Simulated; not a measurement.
# Ru_Si in silicon

Method: PBE, PAW (plane waves to 420 eV). Cell: 64 sites, 2×2×2 repeats of a cell of 8 atoms; final energies on a 2×2×2 shifted mesh. Site at the start: the Si site. Energies of charged states are corrected for periodic images (point charge plus alignment at distant sites). Dielectric constants: PBE linear response of the host. Host gap at this level: 0.61 eV. These values are not converged in cell size to better than tenths of an eV. PBE underestimates the host's gap, which shifts levels and can delocalise carriers. Spin–orbit coupling is left out. Each state is the lowest found from its start.

Formation energies E_f are given with the Fermi level at the valence-band maximum. Chemical conditions: impurity bounded by its compound with the host (Δμ(Si) = 0.00 eV, Δμ(Ru) = -1.27 eV, bounded by RuSi (P2_13); only phases computed here count, gases as isolated molecules at 0 K). Reference phases: Ru: hcp Ru, Si: silicon.

Charges with a result: +1, 0, −1. Others weren't obtained, and one of them could lie lower, also by skipping a charge.

```csv
charge,moment (μB),point group,largest move off a lattice site (Å),image correction with alignment (eV),"E_f, impurity bounded by its compound with the host (eV)",above the lowest spin state (eV)
+1*,quenched,–,0.04,–,–,0.00
+1*,quenched,–,0.04,–,–,0.00
0,0.0,Td,0.04,0.00,2.25,0.00
0,not spin-polarised,Td,0.04,0.00,2.25,0.00
−1†,1.0,–,0.06,0.03,–,0.00
−1†,1.0,–,0.06,0.03,–,0.00
```

* At this level the carrier isn't localised at the defect: at charge +1 holes occupy the valence band. Such a state is shallow or no state of the defect, and this cell gives it no level.

† Not settled in this cell, so no level is given: charge −1: a level filled in part, carriers not clearly localised, level within 0.1 eV of a band edge or past it.

Point groups are those of the whole cell at tolerances of 0.03 and 0.1 Å ("near" where only the looser one holds); none is given for unsettled states.

Starting moments that weren't kept: charge +1 began with 1 μB and ended with 0.0; charge +1 began with 3 μB and ended with 0.0; charge 0 began with 4 μB and ended with 0.0; charge −1 began with 5 μB and ended with 1.0.

All states together cost very roughly 2.3 core-hours.
